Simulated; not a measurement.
Some atoms of an NVE trajectory of CoSi (B20 type), cell Co32Si32, started from the crystal, held near 2 GPa [in the run: it stayed crystalline; mean temperature 309 K (target 300 K); density 6.65 g/cm³]; time step 2.0 fs, velocity Verlet. Level of theory: PBE (plane waves, PAW). On the run's last frame a denser k-mesh moved the forces by 0.018 eV/Å rms, the static pressure by -0.03 GPa and the free energy by -2 meV/atom, which is about how far such values are converged.

```
atom  mass (u)                x y z (Å)                       v (Å/fs)                 F (eV/Å)
----  --------  -----------------------  -----------------------------  -----------------------
Si11    28.085  3.87511 3.75540 8.03532  -0.000375 -0.005234 -0.003937    -0.8698 0.4116 0.9581
Co21    58.933  3.76093 7.33427 1.36709    0.001991 0.000861 -0.001041    0.1242 -0.4180 1.4019
Co29    58.933  3.78361 7.36763 5.96898     0.000488 0.002412 0.000326   0.3416 -0.9063 -0.9308
Co30    58.933  1.59046 8.18996 7.25623  -0.001189 -0.004510 -0.002996   -0.1074 0.3092 -0.2588
Si34    28.085  7.42980 0.72588 1.55594   -0.003635 -0.002276 0.002838  -0.5534 -0.0901 -0.3438
Co54    58.933  5.99803 8.26763 2.79268   -0.002702 0.001892 -0.000536    0.2379 -0.1523 0.5413
Si58    28.085  7.33385 5.08672 5.96889    0.000224 -0.000752 0.001085    1.1439 1.1290 -1.0731
Si59    28.085  8.18551 8.19566 8.07930     0.002301 0.001921 0.006623   -0.2268 -0.0295 0.8144
```

Question: Give their positions one step later.

Answer: x' = x + vΔt + FΔt²/(2m), with 1 eV/(Å·u) = 0.0096485 Å/fs².
```tsv
atom	x' y' z' (Å)
Si11	3.87377 3.74521 8.02811
Co21	3.76495 7.33586 1.36547
Co29	3.78470 7.37215 5.96933
Co30	1.58805 8.18104 7.25015
Si34	7.42215 0.72126 1.56138
Co54	5.99270 8.27136 2.79179
Si58	7.33508 5.08599 5.97032
Si59	8.18995 8.19948 8.09311
```
